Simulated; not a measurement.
(GaSb)4/(InP)10 zinc blende (001) superlattice on InP

A (001) superlattice of 4 double layers of GaSb and 10 of InP (both in the zinc blende type), in-plane lattice that of InP; the cell holds Ga4Sb4In10P10; its two interfaces are unlike, and offsets are their mean.

Values marked by level come from PBE (plane waves to 420 eV, PAW); r2SCAN (plane waves to 500 eV, PAW). Geometries and values that name no level are of the first. Scalar-relativistic, without spin–orbit coupling; with elements this heavy it can move edges by tenths of an eV. Its k-point mesh 7×7×1, Fermi–Dirac width 0.01 eV.

- period = 42.67 Å
- in-plane lattice vector = 4.215 Å
- strain of bulk GaSb held on this lattice, in plane and along the normal = -4.09 %, then +3.34 %
- PBE gap of the superlattice over the mesh and listed points off it = under 0.05 eV, a closing that PBE's small gaps can cause
- slope of the mean potential energy in GaSb = -0.4 MV/cm × e
- slope of the mean potential energy in InP = +0.4 MV/cm × e
- r2SCAN gap of the superlattice over the mesh and listed points off it = under 0.05 eV

```
CELL_PARAMETERS angstrom
      4.21475     0.00000     0.00000
      0.00000     4.21475     0.00000
      0.00000     0.00000    42.67139
ATOMIC_POSITIONS crystal
  Ga 0.00000 0.00000 0.99536
  Sb 0.50000 0.00000 0.03304
  Ga 0.50000 0.50000 0.07045
  Sb 0.00000 0.50000 0.10809
  Ga 0.00000 0.00000 0.14571
  Sb 0.50000 0.00000 0.18331
  Ga 0.50000 0.50000 0.22106
  Sb 0.00000 0.50000 0.25825
  In 0.00000 0.00000 0.30153
  P  0.50000 0.00000 0.33639
  In 0.50000 0.50000 0.37153
  P  0.00000 0.50000 0.40633
  In 0.00000 0.00000 0.44135
  P  0.50000 0.00000 0.47616
  In 0.50000 0.50000 0.51113
  P  0.00000 0.50000 0.54596
  In 0.00000 0.00000 0.58092
  P  0.50000 0.00000 0.61578
  In 0.50000 0.50000 0.65073
  P  0.00000 0.50000 0.68562
  In 0.00000 0.00000 0.72056
  P  0.50000 0.00000 0.75548
  In 0.50000 0.50000 0.79041
  P  0.00000 0.50000 0.82535
  In 0.00000 0.00000 0.86026
  P  0.50000 0.00000 0.89524
  In 0.50000 0.50000 0.93011
  P  0.00000 0.50000 0.96545
```
